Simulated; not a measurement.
Step by step: formation energy of the neutral N_C in SiC (4H, P6₃mc)

Consider the formation energy of the neutral N_C in SiC (4H, P6₃mc). Reaction: 100 SiC (4H) + 1/2 N2 (gas) → cell A + C (graphite).

A: a supercell of 200 sites of SiC (4H, P6₃mc) with N on a C site (4 Si at 1.90–1.91 Å); an odd number of electrons; spin state with PBE: no moments, though the isolated neutral donor has one unpaired electron (spin 1/2), so the energy is that of a state without spin polarisation.

The program with PAW potentials; structures come from PBE+D3(BJ) relaxations, nuclei static, no net charge. The program runs with its default PAW set. Other levels take these structures. The lattices are those relaxed with PBE+D3(BJ), so at other levels the solids can be strained, which adds to the spread. Larger cells are relaxed from a start prepared with the learned potential CHGNet, on a coarser mesh till forces fall under 0.03 eV/Å, which some starts already meet. Mesh and cell size may move defect energies by 0.1 eV or more. The value holds for the reservoirs listed; other chemical potentials shift it. Cell A has symmetry P3m1 within 0.02 Å and got no random move, so less symmetric positions, which may lie lower, weren't tried.

Total energies of the cells in eV, at zero smearing width. They compare only within one column; the weights balance every element.

| cell | atoms | weight | PBE+D3(BJ) | RPBE |
|---|---|---|---|---|
| A: SiC:N_C | 200 | +1 | -88909.16103 | -89279.77064 |
| C (graphite) | 4 | +1/4 | -1004.33912 | -1008.87576 |
| SiC (4H) | 200 | −1 | -88776.08838 | -89146.50104 |
| N2 (gas) | 2 | −1/2 | -768.03814 | -771.50821 |

PBE+D3(BJ): (-88909.16103) + 1/4 × (-1004.33912) − (-88776.08838) − 1/2 × (-768.03814) = -0.138 eV.

RPBE: (-89279.77064) + 1/4 × (-1008.87576) − (-89146.50104) − 1/2 × (-771.50821) = 0.266 eV.

What follows from the PBE+D3(BJ) value: The value above is the C-rich limit, with C (graphite) as reservoir. The host forms with -0.28 eV/atom at this level, so before it gives way to its other element Δμ(C) can go down to -0.28 × 2 = -0.56 eV (other compounds may narrow the range). N2 gas is itself too rich a reservoir for equilibrium with SiC, as Si3N4 would form first, so negative values here don't mean that SiC takes up nitrogen without limit. The defect releases 1 C, so the C-poor limit is -0.14 + 1 × (-0.56) = -0.70 eV.
